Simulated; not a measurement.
Consider YN in the rock salt structure (space group Fm-3m, No. 225; a = 4.856 Å). Axes: x, y, z lie along the cube axes.

The values are results of PBEsol (PAW, no SOC), not measurements.

Base values:

The pressure is 0.0 GPa.

It is then changed as follows: uniaxial strain ε_zz = −1.00 %, all other strain components held at zero, atoms relaxed at fixed cell.

Question: Predict the new pressure and energy relative to the base.

Answer: The pressure (mean of the normal stresses, compression positive) goes from zero to 1.8 GPa; the energy rises by 1.6 meV/atom.

No phonon test of stability was made. The final runs are not spin-polarised.
